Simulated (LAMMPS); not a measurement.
LAMMPS 22 Jul 2025, classical MD, Tersoff (SiO.tersoff): SiO2, 12288 atoms.

- task = MD, nve
- potential = Tersoff, SiO.tersoff
- copies of the repeat unit = 8×8×8
- shape (slab and sphere leave vacuum in the box) = bulk
- neighbor skin = 2 Å
- neigh_modify = every 1 delay 0 check yes
- newton = on (default)
- atom_modify sort (bins of 2 Å where set) = 1000 (default)
- comm_style = brick (default)
- box = 58.4 × 58.4 × 58.4 Å
- start = generated ideal β-cristobalite lattice, warmed in an untimed run

All runs start from one configuration, warmed at this fixed volume for 1000 steps under a thermostat at 1200 K. The run at the shortest step has a mean temperature of 1200 K and a mean pressure of 0.7 GPa.

Each run covers about 2.0 ps at constant energy (mean temperature 1200 K at the shortest step); σ is the standard deviation over the printed steps. Each setting ran once; only counts and results are compared.

Steps tried: 0.5 fs, 1 fs, 2 fs, 2.5 fs, 4 fs, 5 fs, 8 fs, 10 fs, 16 fs, 20 fs, 32 fs.

**Question.** Choose the longest time step that keeps σ(total energy)/σ(kinetic energy) under 10 %.

**Answer.** 1 fs. The run fails or blows up at 4 fs, 5 fs, 8 fs, 10 fs, 16 fs, 20 fs, 32 fs.

```json
[
 {"time step": "0.5 fs", "σ(E total)/σ(E kinetic)": "0.0040", "last minus first total energy (meV/atom)": "+0.0099", "mean temperature (K)": "1200"},
 {"time step": "1 fs", "σ(E total)/σ(E kinetic)": "0.059", "last minus first total energy (meV/atom)": "+0.17", "mean temperature (K)": "1200"},
 {"time step": "2 fs", "σ(E total)/σ(E kinetic)": "1.9", "last minus first total energy (meV/atom)": "+16", "mean temperature (K)": "1220"},
 {"time step": "2.5 fs", "σ(E total)/σ(E kinetic)": "2.1", "last minus first total energy (meV/atom)": "+91", "mean temperature (K)": "1310"},
 {"time step": "4 fs", "σ(E total)/σ(E kinetic)": "stops: Lost atoms", "last minus first total energy (meV/atom)": "—", "mean temperature (K)": "—"},
 {"time step": "5 fs", "σ(E total)/σ(E kinetic)": "stops: Lost atoms", "last minus first total energy (meV/atom)": "—", "mean temperature (K)": "—"},
 {"time step": "8 fs", "σ(E total)/σ(E kinetic)": "stops: Lost atoms", "last minus first total energy (meV/atom)": "—", "mean temperature (K)": "—"},
 {"time step": "10 fs", "σ(E total)/σ(E kinetic)": "stops: Lost atoms", "last minus first total energy (meV/atom)": "—", "mean temperature (K)": "—"},
 {"time step": "16 fs", "σ(E total)/σ(E kinetic)": "stops: Lost atoms", "last minus first total energy (meV/atom)": "—", "mean temperature (K)": "—"},
 {"time step": "20 fs", "σ(E total)/σ(E kinetic)": "stops: Lost atoms", "last minus first total energy (meV/atom)": "—", "mean temperature (K)": "—"},
 {"time step": "32 fs", "σ(E total)/σ(E kinetic)": "stops: Lost atoms", "last minus first total energy (meV/atom)": "—", "mean temperature (K)": "—"}
]
```

The bar is a choice.
